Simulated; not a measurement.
**Predicting one run from its neighbours: the energy of slabs against their depth, a (111) slab of Yb (cut from a parent of space group no. 225; 4 atoms in the cell)**

```yaml
crystal:
  lattice:
    - [3.89432, 0.00000, 0.00000]
    - [1.94716, 3.37258, 0.00000]
    - [0.00000, 0.00000, 23.53911]
  atoms:
    - { symbol: Yb, position: [0.00000, 0.00000, 0.29738] }
    - { symbol: Yb, position: [0.33333, 0.33333, 0.43246] }
    - { symbol: Yb, position: [0.66667, 0.66667, 0.56754] }
    - { symbol: Yb, position: [0.00000, 0.00000, 0.70262] }
```
(The smallest cell of the table.)

Method of the run: PBE (plane waves, PAW).

Base settings: basis.ecutwfc = 420 eV; kpoints.mp_grid.grid = 9 9 1; hamiltonian.xc = pbe; hamiltonian.pseudopotentials = {kind: paw} (the program's default PAW files); scf.occupations.method = fermi_dirac; scf.occupations.width = 0.1 eV.

The starting cell has typed, rounded lattice constants, without a prior relaxation at this level. The slab is cut from that crystal, and its faces are unrelaxed. Its lattice was rescaled by up to half a per cent. Spin polarisation is off.

Deep slabs follow E = 2Aγ + N·e, so a straight line through E against N gives the surface energy without a separate bulk run; a round N·e is taken off to keep the numbers short. The area A is 13.134 Å².

| atoms N | E − N·(-13794.916 eV) (eV) |
|---|---|
| 4 | 0.4823 |
| 5 | 0.3869 |
| 6 | 0.2899 |
| 7 | ? |
| 9 | 0.0002 |

Q: Fit the line to the 4 rows given and predict the withheld one.

A: Means: x̄ = 6.0000, ȳ = 0.28982. Σ(x − x̄)(y − ȳ) = -1.351 and Σ(x − x̄)² = 14.00, so b = -0.09649 and a = ȳ − b·x̄ = 0.86876; γ = a/2A = 0.530 J/m² (unrelaxed) and e = -13795.0125 eV per atom. The largest residual of the fitted rows is 0.00059. At x = 7 the line gives 0.1933 eV. The run gave 0.1931 eV, a miss of 0.0002 eV. The table is a window of a longer ladder. The rows were chosen because the form fits them, the withheld one included, so this shows the method and is no test of the form.

Left out of this page: 3 runs of the series outside the window shown, repeating another row's setting, or not comparable.

Keys are those of the program.
